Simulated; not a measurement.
A 64-atom cell of Fe on the B site in zinc-blende BN, charge 0, off equilibrium (a step of a relaxation). All values below come from PBE, PAW (plane waves to 420 eV). 2×2×2 shifted k-points, spin-polarised from a moment of 1 μB. The relaxation began from host sites, with small random moves. Other starts of this defect can end lower.

```
64
Lattice="7.250 0.000 0.000 0.000 0.000 -7.250 0.000 7.250 0.000" Properties=species:S:1:pos:R:3 pbc="T T T"
Fe     0.028     0.062    -0.007
B     -0.019     1.830    -1.845
B      1.848     1.839     0.017
B      1.835    -0.016    -1.840
N      0.899     2.710    -0.905
N      0.901     0.905    -2.724
N      2.717     0.906    -0.907
N      2.715     2.719    -2.719
B     -0.003     3.623    -0.004
B      0.006     5.412    -1.839
B      1.835     5.412    -0.015
B      1.809     3.616    -1.814
N      1.004     6.221    -1.018
N      0.905     4.510    -2.737
N      2.731     4.511    -0.913
N      2.732     6.338    -2.739
B     -0.004    -0.006    -3.628
B      0.017     1.841    -5.403
B      1.815     1.818    -3.619
B      1.850     0.010    -5.404
N      0.909     2.746    -4.507
N      1.061     1.035    -6.183
N      2.747     0.909    -4.505
N      2.742     2.744    -6.340
B     -0.002     3.631    -3.626
B     -0.008     5.425    -5.428
B      1.811     5.434    -3.632
B      1.815     3.636    -5.436
N      0.906     6.346    -4.530
N      0.905     4.527    -6.349
N      2.718     4.533    -4.535
N      2.722     6.343    -6.345
B      3.619    -0.006    -0.005
B      3.614     1.812    -1.819
B      5.396     1.837    -0.019
B      5.398     0.001    -1.849
N      4.506     2.739    -0.914
N      4.502     0.908    -2.747
N      6.184     1.003    -1.040
N      6.336     2.735    -2.740
B      3.624     3.630    -0.002
B      3.625     5.433    -1.820
B      5.412     5.418    -0.001
B      5.431     3.633    -1.817
N      4.516     6.341    -0.913
N      4.530     4.530    -2.723
N      6.342     4.525    -0.909
N      6.338     6.341    -2.731
B      3.624     0.000    -3.628
B      3.631     1.817    -5.433
B      5.427     1.815    -3.633
B      5.411    -0.008    -5.423
N      4.532     2.720    -4.535
N      4.523     0.909    -6.348
N      6.343     0.908    -4.531
N      6.344     2.715    -6.349
B      3.624     3.628    -3.627
B      3.620     5.436    -5.440
B      5.434     5.434    -3.627
B      5.436     3.621    -5.443
N      4.516     6.341    -4.521
N      4.517     4.515    -6.346
N      6.340     4.519    -4.527
N      6.237     6.256    -6.263
```

Problem. Which atoms (counted from 1) feel the largest forces, and how much energy is released by the end of this relaxation?

Solution. 
```tsv
atom	Fx	Fy	Fz	size (eV/Å)
N39	0.49	-0.14	-0.33	0.60
N13	-0.07	0.45	0.00	0.46
N22	0.02	-0.24	-0.31	0.39
Fe1	-0.20	0.13	0.29	0.37
N64	0.24	-0.24	-0.05	0.35
```
Relaxation lowers the energy by 0.030 eV.
